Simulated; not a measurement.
Abridged output:

```
Pseudopotential: Te, paw, valence charge 16
Pseudopotential: Sb, paw, valence charge 15
Crystal: 10 atoms, lattice volume = 346.870 Å³
Basis set: ecut = 420 eV, 6729 PW (Γ), exchange–correlation on 60×60×300 points (8 copies of the dense FFT grid, shifted against one another)
Bands: 88, of which v1, the nominal top of the filled ones, is band 78 counted from 1 (77 counted from 0)
Symmetry: 24 space group operations
k-points: 24 of 162
Functional: x = pbe(κ = 0.804, μ = 0.2195149727645171), c = pbe(β = 0.06672455060314922)
SCF iter   1: F=—  HF=-67824.022979 eV  |F-HF|=—  |Δ(HF+E_count)|=         —  Δρ=1.43e-2  dr2=9.87e-1  ethr=3.10e-3  ⟨swp⟩=6.8  Hψ=8190  notcnv=0
SCF iter   2: F=—  HF=-67823.917536 eV  |F-HF|=—  |Δ(HF+E_count)|=   1.05e-1  Δρ=8.29e-3  dr2=2.71e-1  ethr=6.33e-4  ⟨swp⟩=2.8  Hψ=2777  notcnv=0  defer=32
SCF 1 converged in 11 iterations: F = -67823.903504 eV  dr2 = 1.74e-10
SCF converged after 11 iterations
Free energy (F): -67823.903504 eV
Internal energy: -67823.903056 eV  (E = F + TS)
E sigma→0 (E₀):  -67823.903280 eV
Entropy (-TS):   -0.000447 eV (-0.045 meV/atom)
Fermi energy:    8.571292 eV
  E_disp       = -4.207410  (pairwise vdW)
--- Forces (eV/Å), atoms counted from 1 ---
  atom   1  Te    -0.00000000    -0.00000000    -0.00033873
  atom   2  Sb     0.00000000     0.00000000     0.00136926
  atom   3  Te    -0.00000000    -0.00000000    -0.00000000
  atom   4  Sb    -0.00000000    -0.00000000    -0.00136926
  atom   5  Te    -0.00000000     0.00000000     0.00033873
  atom   6  Te     0.00000000     0.00000000    -0.00033873
  atom   7  Sb     0.00000000    -0.00000000     0.00136926
  atom   8  Te     0.00000000    -0.00000000     0.00000000
  atom   9  Sb     0.00000000     0.00000000    -0.00136926
  atom  10  Te     0.00000000    -0.00000000     0.00033873
--- Stress (GPa, compression-positive) ---
       -0.002458       0.000000       0.000000
        0.000000      -0.002458       0.000000
        0.000000       0.000000      -0.005843
  P = ⅓ Tr σ = -0.0036 GPa (-0.036 kbar)
```

**Question.** What was computed, and what are the main results?

**Answer.** Sb2Te3, 10 atoms in the cell, with PBE-D3(BJ), PAW, 420 eV (no SOC), earlier PAW set. The last SCF converged to F = -67823.903504 eV, or -6782.3904 eV per atom, at a pressure of 0.00 GPa. The total energy compares only with runs of the same code, potentials and settings.

Spin-orbit coupling, missing from the scalar runs, can matter with Sb and Te. Whether these cells are dynamically stable was not tested. The cell was made from Sb2Te3 in the Bi2Te3 type structure (space group R-3m, No. 166) by this change: the layers are restacked (two layers a cell, second turned by 180° and not shifted, start P6_3/mmc; a/√3 is a third of the long diagonal of a hexagonal layer's cell, and shifts in brackets are in units of the in-plane vectors) and relaxed.
